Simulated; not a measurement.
**Response to strain in CaO**

Consider CaO in the rock salt structure (space group Fm-3m, No. 225).

```
CELL_PARAMETERS angstrom
      0.00000     2.41540     2.41540
      2.41540     0.00000     2.41540
      2.41540     2.41540     0.00000
ATOMIC_POSITIONS crystal
  Ca 0.00000 0.00000 0.00000
  O  0.50000 0.50000 0.50000
```

Cartesian axes are those of the cell as printed.

Strains are applied to the cell and any free atomic positions relax; under biaxial strain the out-of-plane vector relaxes too.

All numbers come from PBE, PAW, 420 eV (no SOC).

Candidates:
(a) biaxial strain +1.67 %, plane normal [111], relaxed out of plane
(b) biaxial strain +2.08 %, plane normal [111], relaxed out of plane
(c) biaxial strain +0.42 %, plane normal [111], relaxed out of plane

Notes on the quantities. energy relative to the base: free energy F.

Question: Order them by energy relative to the base, lowest first.

Answer: (c) biaxial strain +0.42 %, plane normal [111], relaxed out of plane (+0.4 meV/atom), (a) biaxial strain +1.67 %, plane normal [111], relaxed out of plane (+5.5 meV/atom), (b) biaxial strain +2.08 %, plane normal [111], relaxed out of plane (+8.5 meV/atom)

Stability against distortions was not tested.
